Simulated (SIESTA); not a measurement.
## A short convergence ladder for La2O3 (P-3m1, 5 atoms in the cell)

```
La2O3
1.0
    1.97985    -3.42920     0.00000
    1.97985     3.42920     0.00000
    0.00000     0.00000     6.16065
La O
2 3
Direct
  0.33333   0.66667   0.24700
  0.66667   0.33333   0.75300
  0.00000   0.00000   0.00000
  0.33333   0.66667   0.64700
  0.66667   0.33333   0.35300
```

Base method: GGA PBE, numerical atomic orbitals DZP, PseudoDojo PBE standard norm-conserving potentials (rewritten from UPF to PSML) in SIESTA.

Base settings: XC.functional = GGA; XC.authors = PBE; potentials = PseudoDojo PBE standard; PAO.BasisSize = DZP; PAO.EnergyShift = 0.005 Ry; MeshCutoff = 300 Ry; kgrid.MonkhorstPack = 3 3 2; OccupationFunction = FD; ElectronicTemperature = 0.05 eV; MaxSCFIterations = 150.

Core times come from one kind of shared machine, to one figure; runs under 30 s give none.

**The size of the supercell around a displaced atom**

On La2O3 (P-3m1, 5 atoms in the cell), and larger cells.

Steps: 1 x 1 x 1 supercell, one O atom moved by 0.02 angstrom along z; 2 x 1 x 1 supercell, one O atom moved by 0.02 angstrom along z; and so on. The k-mesh goes from 3 x 3 x 2 to 2 x 3 x 2 and 2 x 2 x 2, which is somewhat denser sampling along each doubled direction, so the steps mix the effect of size with that of the mesh.

Only quantities that move along the ladder and can be compared are tabulated.

```csv
atoms,largest change of a force by the displacement (eV/Å),core time / last (rough)
5,0.1621,0.3
10,0.1496,0.7
20,0.1433,1
```

Smallest size that holds the largest change of a force by the displacement within 0.005 eV/Å: not settled: the last two steps still differ by 0.0063 eV/Å, over half the tolerance, so the ladder does not show it.

On the base run: the starting cell has typed, rounded lattice constants, without a prior relaxation at this level. Its lattice was rescaled by up to half a per cent. Values carry the incompleteness of an atom-centred basis. In the base run, with a pressure of about 4 GPa the cell is away from its equilibrium volume at this level.

Geometry of the run shown, against that cell: 2 x 2 x 1 supercell, one O atom moved by 0.02 angstrom along z.
